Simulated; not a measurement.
Monolayer 1H WTe2 (a metastable form) under +6 % biaxial strain

Level of theory: PBE (plane waves to 420 eV, PAW).

Set-up: 3 atoms; mesh 12x12x1; 0.025 eV smearing; dipole correction on; all atoms relaxed; start symmetry kept, larger cells not searched; no spin, no spin-orbit, no U.

| Item | Result |
|---|---|
| gap of the slab on its k-mesh | 0.55 eV |
| highest filled level below the top vacuum level | 4.90 eV |
| energy released by relaxation | 0.077 eV |
| cost | about 50 core-seconds (a rough figure) |
